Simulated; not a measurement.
A structure of monoclinic HfO2 (0 0 1) on alpha cristobalite (0 0 1) (film strained to the substrate, started from cuts of the bulks and a machine-learned relaxation; slabs Si8O14 and Hf10O24, which can lie off the formulas) off equilibrium:

```
CELL_PARAMETERS angstrom
      5.08305     0.00000    -0.02096
      0.00000     5.08305    -0.07040
     -2.67366     0.84909    29.66302
ATOMIC_POSITIONS crystal
  Si 0.24086 0.13000 0.12818
  Si 0.61526 0.69611 0.00020
  Si 0.70364 0.19126 0.06420
  Si 0.33603 0.62643 0.19142
  O  0.32653 0.34713 0.16653
  O  0.44816 0.12047 0.09087
  O  0.68860 0.49476 0.04509
  O  0.95280 0.18575 0.10277
  O  0.23351 0.85256 0.15583
  O  0.72062 0.97226 0.02552
  Si 0.37631 0.10295 0.37604
  Si 0.87403 0.68642 0.25306
  Si 0.84475 0.18266 0.31464
  Si 0.51456 0.60084 0.43544
  O  0.47985 0.31474 0.41480
  O  0.57382 0.10252 0.33675
  O  0.81644 0.47647 0.29311
  O  0.08074 0.18033 0.35595
  O  0.15104 0.61363 0.23355
  O  0.37124 0.81347 0.40069
  O  0.63624 0.68614 0.21309
  O  0.90179 0.97528 0.27616
  Hf 0.83270 0.54739 0.54440
  Hf 0.33884 0.11829 0.56195
  O  0.58558 0.79167 0.57349
  O  0.22333 0.95324 0.62436
  O  0.09894 0.83615 0.53258
  O  0.71010 0.69820 0.47425
  O  0.13641 0.42240 0.59378
  O  0.65644 0.32124 0.60588
  O  0.55233 0.29416 0.51611
  O  0.05146 0.25897 0.50853
  Hf 0.93044 0.69736 0.72737
  Hf 0.96781 0.18949 0.65231
  Hf 0.43956 0.26024 0.74287
  Hf 0.46001 0.62684 0.63610
  O  0.67263 0.93043 0.75549
  O  0.33044 0.09827 0.80551
  O  0.14810 0.02834 0.71505
  O  0.74760 0.85892 0.66490
  O  0.24194 0.56333 0.77542
  O  0.75875 0.46673 0.78574
  O  0.69800 0.39536 0.69565
  O  0.20331 0.49134 0.68414
  Hf 0.03905 0.84166 0.91119
  Hf 0.07230 0.33296 0.83362
  Hf 0.56369 0.38269 0.91872
  Hf 0.56556 0.77091 0.81829
  O  0.79303 0.09160 0.93374
  O  0.38585 0.43838 0.97910
  O  0.25287 0.16442 0.89486
  O  0.84985 0.00760 0.84654
  O  0.34730 0.83688 0.96750
  O  0.82304 0.62580 0.96185
  O  0.81142 0.54622 0.87403
  O  0.31330 0.63573 0.86771
```

Calculation: PBE (plane waves to 420 eV, PAW). Spin–orbit coupling is left out; the runs are not spin-polarised. Its k-point mesh 5×5×1, Fermi–Dirac width 0.05 eV.

**Question.** What forces act on the atoms (eV/Å, in the order given), and what is the pressure?

**Answer.** 
```csv
atom,Fx,Fy,Fz
Si1,-0.025,0.061,-0.141
Si2,0.357,-0.453,0.312
Si3,-0.024,0.241,-0.041
Si4,-0.098,-0.031,-0.108
O5,0.031,0.033,0.088
O6,-0.095,-0.064,0.032
O7,0.033,-0.140,0.161
O8,0.023,-0.018,0.111
O9,-0.037,-0.059,-0.022
O10,-0.067,0.114,0.123
Si11,-0.009,0.256,0.268
Si12,0.021,-0.119,-0.191
Si13,0.085,-0.030,-0.147
Si14,0.283,0.085,0.327
O15,-0.028,-0.020,-0.100
O16,-0.028,-0.077,-0.008
O17,-0.051,-0.072,0.157
O18,-0.057,-0.053,-0.045
O19,-0.076,-0.001,0.117
O20,-0.129,-0.180,-0.148
O21,0.064,0.030,0.054
O22,-0.011,0.054,0.061
Hf23,-0.264,-0.265,-0.291
Hf24,-0.180,-0.042,-0.479
O25,-0.020,0.171,-0.028
O26,0.075,-0.160,0.044
O27,-0.006,0.210,-0.371
O28,0.002,0.241,-0.234
O29,0.098,0.186,0.245
O30,0.034,-0.059,-0.105
O31,-0.180,-0.210,-0.193
O32,0.399,-0.169,0.484
Hf33,0.100,-0.061,0.134
Hf34,-0.108,-0.015,-0.080
Hf35,0.038,0.069,-0.137
Hf36,-0.015,-0.085,0.319
O37,-0.072,0.204,0.024
O38,0.062,-0.145,0.008
O39,-0.035,-0.175,0.032
O40,0.108,0.195,0.042
O41,-0.035,0.116,0.100
O42,0.094,-0.142,-0.083
O43,-0.045,-0.126,-0.083
O44,0.071,0.143,0.137
Hf45,-0.343,-0.161,0.187
Hf46,-0.074,0.038,-0.392
Hf47,0.197,0.031,0.197
Hf48,-0.048,0.014,-0.003
O49,-0.172,0.242,-0.019
O50,-0.339,1.532,-0.324
O51,0.075,-0.128,0.078
O52,0.148,0.181,0.045
O53,0.029,-1.257,0.172
O54,0.213,0.170,-0.305
O55,-0.039,-0.116,0.054
O56,0.075,0.018,-0.033
```

Pressure: 2.92 GPa.
